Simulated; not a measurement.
A structure of (PbSe)4/(PbTe)12 rock salt (110) superlattice on PbTe off equilibrium:

```
CELL_PARAMETERS angstrom
      4.64529     0.00000     0.00000
      0.00000     6.56870     0.00000
      0.00000     0.00000    36.35141
ATOMIC_POSITIONS crystal
  Pb 0.00000 0.00000 0.00299
  Se 0.00000 0.50000 0.99844
  Pb 0.50000 0.50000 0.05638
  Se 0.50000 0.00000 0.06014
  Pb 0.00000 0.00000 0.11807
  Se 0.00000 0.50000 0.11431
  Pb 0.50000 0.50000 0.17146
  Se 0.50000 0.00000 0.17601
  Pb 0.00000 0.00000 0.23371
  Te 0.00000 0.50000 0.23673
  Pb 0.50000 0.50000 0.30042
  Te 0.50000 0.00000 0.29857
  Pb 0.00000 0.00000 0.36307
  Te 0.00000 0.50000 0.36401
  Pb 0.50000 0.50000 0.42769
  Te 0.50000 0.00000 0.42722
  Pb 0.00000 0.00000 0.49123
  Te 0.00000 0.50000 0.49151
  Pb 0.50000 0.50000 0.55537
  Te 0.50000 0.00000 0.55518
  Pb 0.00000 0.00000 0.61908
  Te 0.00000 0.50000 0.61927
  Pb 0.50000 0.50000 0.68322
  Te 0.50000 0.00000 0.68294
  Pb 0.00000 0.00000 0.74676
  Te 0.00000 0.50000 0.74723
  Pb 0.50000 0.50000 0.81138
  Te 0.50000 0.00000 0.81044
  Pb 0.00000 0.00000 0.87403
  Te 0.00000 0.50000 0.87588
  Pb 0.50000 0.50000 0.94073
  Te 0.50000 0.00000 0.93771
```

Computed with PBE (plane waves to 420 eV, PAW). Scalar-relativistic, without spin–orbit coupling. Its k-point mesh 7×5×1, Fermi–Dirac width 0.01 eV.

Task: What forces act on the atoms (eV/Å, in the order given), and what is the pressure?

Result: 
| atom | Fx | Fy | Fz |
|---|---|---|---|
| Pb1 | 0.000 | 0.000 | -0.135 |
| Se2 | 0.000 | 0.000 | 0.073 |
| Pb3 | 0.000 | 0.000 | 0.003 |
| Se4 | 0.000 | 0.000 | -0.079 |
| Pb5 | 0.000 | 0.000 | -0.003 |
| Se6 | 0.000 | 0.000 | 0.079 |
| Pb7 | 0.000 | 0.000 | 0.135 |
| Se8 | 0.000 | 0.000 | -0.073 |
| Pb9 | 0.000 | 0.000 | 0.069 |
| Te10 | 0.000 | 0.000 | -0.105 |
| Pb11 | 0.000 | 0.000 | -0.040 |
| Te12 | 0.000 | 0.000 | 0.035 |
| Pb13 | 0.000 | 0.000 | -0.034 |
| Te14 | 0.000 | 0.000 | 0.006 |
| Pb15 | 0.000 | 0.000 | 0.004 |
| Te16 | 0.000 | 0.000 | 0.005 |
| Pb17 | 0.000 | 0.000 | -0.010 |
| Te18 | 0.000 | 0.000 | 0.002 |
| Pb19 | 0.000 | 0.000 | 0.003 |
| Te20 | 0.000 | 0.000 | 0.002 |
| Pb21 | 0.000 | 0.000 | -0.003 |
| Te22 | 0.000 | 0.000 | -0.002 |
| Pb23 | 0.000 | 0.000 | 0.010 |
| Te24 | 0.000 | 0.000 | -0.002 |
| Pb25 | 0.000 | 0.000 | -0.004 |
| Te26 | 0.000 | 0.000 | -0.005 |
| Pb27 | 0.000 | 0.000 | 0.034 |
| Te28 | 0.000 | 0.000 | -0.006 |
| Pb29 | 0.000 | 0.000 | 0.040 |
| Te30 | 0.000 | 0.000 | -0.035 |
| Pb31 | 0.000 | 0.000 | -0.069 |
| Te32 | 0.000 | 0.000 | 0.105 |

Pressure: -0.65 GPa.
